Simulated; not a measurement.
Adsorption energy and surface dipole of H on the 1x1 (111) surface of fcc Au (the real clean face reconstructs), one in a 2x2 cell, started at the site 'hollow Au-Au-Au over Au at depth 4.8 Å', worked from the runs' numbers; total energies count from the potentials' own zero.

The numbers are results of PBE (plane waves to 420 eV, PAW), not measurements.

Slab: 17 atoms, 7.2 Å thick at the start under the adsorbate (thin: gaps and levels are the slab's own); k 6x6x1, smearing 0.1 eV, dipole-corrected; 8 atoms held, the rest relaxed; held to the start's symmetry, so lower structures may exist; no spin, no spin-orbit, no U, no dispersion correction. At the end it is bonded to 3 Au. In PBE it is, or lies within 0.03 eV of, the lowest of the starts that converged.

```csv
quantity,value
slab with the adsorbate,-210402.163 eV
"clean slab, same cell and mesh",-210386.462 eV
"reference, ½ H2(g)",-15.872 eV
area of the cell,29.93 Å²
change of the step from the bottom to the top vacuum level,-0.087 eV
```

Question: What is the adsorption energy against this reference?

Answer: E(slab + adsorbate) − E(slab) − E(reference) = 0.17 eV, so in this state the adsorbate is less stable than in the reference, at a coverage of 3.34 a nm².
